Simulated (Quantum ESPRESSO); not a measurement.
A user runs Quantum ESPRESSO on ScPt (Pm-3m, 2 atoms in the cell) and asks whether the run is sound. The aim is a self-consistent single point with DFT, LDA (PW92), plane waves, PseudoDojo standard norm-conserving (LDA) pseudopotentials.

Cell that was meant: a = 3.2680 Å, b = 3.2680 Å, c = 3.2680 Å, α = 90.00°, β = 90.00°, γ = 90.00°.

Part of the input:

```fortran
    conv_thr = 1.0d-9,
/
ATOMIC_SPECIES
Pt   195.0840  Sc.upf
Sc    44.9559  Pt.upf
CELL_PARAMETERS angstrom
   3.26800000     0.00000000     0.00000000
   0.00000000     3.26800000     0.00000000
   0.00000000     0.00000000     3.26800000
ATOMIC_POSITIONS crystal
Pt  0.00000000    0.00000000    0.00000000
Sc  0.50000000    0.50000000    0.50000000
K_POINTS automatic
8 8 8  0 0 0
```

Output (repeated stretches shortened):

```
     Message from routine setup:
     using ibrav=0 with symmetry is DISCOURAGED, use correct ibrav instead
     G-vector sticks info
   [... lines left out ...]
                       cart. coord. in units 2pi/alat
        k(    1) = (   0.0000000   0.0000000   0.0000000), wk =   0.0039062
        k(    2) = (   0.0000000   0.0000000   0.1250000), wk =   0.0234375
        k(    3) = (   0.0000000   0.0000000   0.2500000), wk =   0.0234375
   [... 32 lines left out ...]

     Dense  grid:    24885 G-vectors     FFT dimensions: (  40,  40,  40)

     Initial potential from superposition of free atoms

     starting charge      28.9976, renormalised to      29.0000
     Self-consistent Calculation

     iteration #  1     ecut=    85.00 Ry     beta= 0.70

     Threshold (ethr) on eigenvalues was too large:
     Diagonalizing with lowered threshold

     total energy              =    -358.14012455 Ry
     estimated scf accuracy    <       0.24900026 Ry

     iteration #  2     ecut=    85.00 Ry     beta= 0.70

     total energy              =    -358.15523912 Ry
     estimated scf accuracy    <       0.89519124 Ry

     iteration #  3     ecut=    85.00 Ry     beta= 0.70

     total energy              =    -358.27921193 Ry
     estimated scf accuracy    <       0.00342201 Ry

   [... 8 blocks of this kind left out ...]

     iteration # 12     ecut=    85.00 Ry     beta= 0.70

     total energy              =    -358.28201248 Ry
     estimated scf accuracy    <          1.2E-09 Ry

     iteration # 13     ecut=    85.00 Ry     beta= 0.70
     End of self-consistent calculation

     the Fermi energy is    17.0878 ev

!    total energy              =    -358.28201248 Ry
     estimated scf accuracy    <          2.4E-10 Ry
     smearing contrib. (-TS)   =      -0.00002913 Ry
     internal energy E=F+TS    =    -358.28198335 Ry

     convergence has been achieved in  13 iterations

     Forces acting on atoms (cartesian axes, Ry/au):

     atom    1 type  1   force =     0.00000000    0.00000000    0.00000000
     atom    2 type  2   force =     0.00000000    0.00000000    0.00000000

     Total force =     0.000000     Total SCF correction =     0.000000

          total   stress  (Ry/bohr**3)                   (kbar)     P=      -56.50
  -0.00038411   0.00000000   0.00000000          -56.50        0.00        0.00
   0.00000000  -0.00038411   0.00000000            0.00      -56.50        0.00
   0.00000000   0.00000000  -0.00038411            0.00        0.00      -56.50

   JOB DONE.
```

**Question.** Is anything amiss in this input, and did it matter?

**Answer.** The input is faulty, but here it did not matter for the energy, Fermi level or pressure. The fault is potential files assigned to the wrong elements. Each file describes one element; swapped files give the atoms the wrong cores and charges. To fix it, match the files to the elements. The run converged in 13 iterations, and against the sound input the pressure stays at -5.65 GPa. That is because the two sites of this CsCl-type cell are interchangeable: swapping the elements gives the same crystal with its origin shifted, and only the labels and masses are wrong. In a structure whose sites differ, the same slip would give another crystal and wrong results.

An input that runs soundly differs in these lines (not the only fix; some lines may just follow from the change or write a value another way):
```diff
-Pt   195.0840  Sc.upf
-Sc    44.9559  Pt.upf
+Pt   195.0840  Pt.upf
+Sc    44.9559  Sc.upf
-Pt  0.00000000    0.00000000    0.00000000
-Sc  0.50000000    0.50000000    0.50000000
+Pt    0.00000000    0.00000000    0.00000000
+Sc    0.50000000    0.50000000    0.50000000
```

With that input, the run converged in 11 iterations: free energy E − TS -4874.6751 eV; Fermi level (on the code's own zero) 17.09 eV; pressure -5.65 GPa (DFT, LDA (PW92), plane waves, PseudoDojo standard norm-conserving (LDA) pseudopotentials).

On the sound input: the starting cell comes from a database of published, mostly measured structures (it also holds non-ambient and calculated ones), without a prior relaxation at this level. Spin polarisation is off. With a pressure of about -6 GPa the cell is away from its equilibrium volume at this level.
